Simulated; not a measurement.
A self-consistent single point of LiCrS2 (P3m1, 4 atoms in the cell) with the unnamed code.

Level of theory: LDA (PW92), default PAW files made with PBE (plane waves; the unnamed code).

```xyz
4
Lattice="3.4838 0.0000 0.0000 -1.7419 3.0171 0.0000 0.0000 0.0000 5.9535" Properties=species:S:1:pos:R:3 pbc="T T T"
Li     0.0000     0.0000     3.0267
Cr     0.0000     0.0000     0.0000
S      1.7419     1.0057     4.6220
S      0.0000     2.0114     1.3314
```
Moments meant for the start (each program seeds them in its own way; μB, in the order of the atoms Li Cr S S): 0.0 3.0 0.0 0.0.

Reference input (self-consistent single point, DFT, LDA (PW92), plane waves, default PAW files made with PBE): basis.ecutwfc = 420 eV; kpoints.mp_grid.grid = 8 8 4; hamiltonian.xc = lda; hamiltonian.pseudopotentials = {kind: paw} (the program's default PAW files); magnetization.spin_polarized = true; scf.occupations.method = fermi_dirac; scf.occupations.width = 0.02 eV. This run's input differs from it in these lines:

Unnamed-code input:
```diff
@@ -12,3 +12,3 @@
 basis:
-  ecutwfc: 420.0 eV
+  ecutwfc: 190.0 eV
 kpoints:
```

Output, abridged:

```
SCF iter   1: F=—  HF=-5259.593453 eV  |F-HF|=—  |Δ(HF+E_count)|=         —  Δρ=8.65e-2 (↑8.65e-2 ↓4.57e-2)  dr2=8.75e0  dr2_m=3.67e-1  M=2.724 μB ∫|m|=2.763 μB  β_m=0.30  ethr=3.10e-3  ⟨swp⟩=5.5  Hψ=5717  notcnv=0
Mixer restart at iter 1: flushing history
all-band conjugate gradients solve this SCF's bands
preconditioner: auto → Kerker (q_TF=auto, 2.400 Å⁻¹)
spin=Collinear: Kerker preconditioning applied to the charge; magnetization (m = ρ↑ − ρ↓) channel mixes plain (no charge-response kernel on spin).
   [... lines left out ...]
SCF iter  10: F=—  HF=-5254.935389 eV  |F-HF|=—  |Δ(HF+E_count)|=   1.58e-9  Δρ=1.33e-6 (↑1.33e-6 ↓1.05e-6)  dr2=4.49e-9  dr2_m=2.00e-10  M=2.979 μB ∫|m|=3.134 μB  β_m=0.97  ethr=2.67e-10  ⟨swp⟩=2.0  Hψ=1909  notcnv=0  defer=67
SCF iter  11: F=-5254.935389 eV  HF=-5254.935389 eV  |F-HF|=1.31e-8  |Δ(HF+E_count)|=   2.05e-9  Δρ=2.03e-6 (↑2.03e-6 ↓1.82e-6)  dr2=1.46e-8  dr2_m=2.14e-11  M=2.979 μB ∫|m|=3.134 μB  ethr=1.55e-11  ⟨swp⟩=3.4  Hψ=4483  notcnv=0
SCF 1 converged in 11 iterations: F = -5254.935389 eV  dr2 = 1.46e-8
Magnetization: 2.9787 μB (15.9893 up, 13.0107 down)
Absolute magnetization: 3.1340 μB (∫|ρ↑−ρ↓|, with the PAW one-centre terms)
Spin contamination: 0.0558 ħ² per cell (⟨S²⟩ above its minimum at these occupations)
Per-site moments (μB) at R_I (Å): [(0.003339986991417924, 1.0589809527748992), (2.6395862132180556, 0.9950040238337431), (-0.012299085344799059, 0.9950040238337431), (-0.017494205650522888, 0.9950040238337432)]
Free energy (F): -5254.935389 eV
Internal energy: -5254.934916 eV  (E = F + TS)
E sigma→0 (E₀):  -5254.935153 eV
Entropy (-TS):   -0.000473 eV (-0.118 meV/atom)
Fermi energy:    7.964249 eV
--- Forces (eV/Å), atoms counted from 1 ---
  atom   1  Li     0.00000000     0.00000000    -0.12173728
   [... lines left out ...]
  atom   4  S      0.00000000     0.00000000    -1.16820879
--- Stress (GPa, compression-positive) ---
      -10.866314      -0.000000       0.000000
       -0.000000     -10.866314      -0.000000
        0.000000      -0.000000     -11.617773
  P = ⅓ Tr σ = -11.1168 GPa (-111.168 kbar)
  The stress holds the Pulay correction. Without it, at fixed plane waves, as pw.x and ABINIT print it: P = -130.4878 GPa
```

The run converged in 11 iterations. Against the reference run the free energy rises by 3.16 eV/atom, the pressure goes from -5.72 to -11.12 GPa, the largest force goes from 0.462 to 1.168 eV/Å and the size of the net moment moves little (0.75 to 0.74 μB/atom).

The starting cell comes from a database of computed structures (which also holds hypothetical and non-ambient phases and stackings), without a prior relaxation at this level. Its lattice was rescaled by up to half a per cent. One atom was moved a little off its site on purpose. With one magnetic atom in the cell only a parallel order is possible. The forces above 1 eV/Å come from the low cutoff, not from the geometry alone: at 420 eV the largest is 0.462 eV/Å. The unnamed code's pressure includes its estimate of the finite-basis (Pulay) stress. Without the estimate this run gives -130.49 GPa. The cutoff lies below the one recommended for these files.
